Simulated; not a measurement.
**GaN: alloy series**

The parent structure is GaN in the rock salt structure (space group Fm-3m, No. 225; a = 4.2195 Å).

The other end (x = 1) is GaB in the rock salt structure (space group Fm-3m, No. 225; a hypothetical phase, not in the database extracts checked): 11.68 Å³/atom, gap zero; this end may not be an ambient phase.

B replaces a fraction x of N; each row is one arrangement (x, atoms in the cell, starting space group or random), fully relaxed.

Computed with PBEsol, PAW, 420 eV (scalar-relativistic without spin-orbit coupling).

```json
[
 {"B fraction x": "0", "volume per atom (Å³/atom)": "9.390"},
 {"B fraction x": "0.25 (P4/mmm, 8 atoms)", "volume per atom (Å³/atom)": "?"},
 {"B fraction x": "0.333 (P-3m1, 6 atoms)", "volume per atom (Å³/atom)": "10.178"},
 {"B fraction x": "0.5 (P4/mmm, 4 atoms)", "volume per atom (Å³/atom)": "10.649"},
 {"B fraction x": "1", "volume per atom (Å³/atom)": "11.684"}
]
```

**Question.** Fit V(x) = (1 − x) V(0) + x V(1) − b x(1 − x) with the ends held (b = 0 is Vegard's rule) to the rows shown and predict the withheld row.

**Answer.** Least squares on the printed values gives b = -0.30 Å³/atom, against 9.963 Å³/atom from the straight line alone (largest residual 0.042 Å³/atom); this predicts 10.019 Å³/atom, and the run gives 10.062 Å³/atom, 0.043 higher.

These are small ordered cells, not random alloys; other orderings at the same x differ. No phonon test of stability was made. All final runs are without spin polarisation. This is not the structure that GaN has at room temperature and ambient pressure.
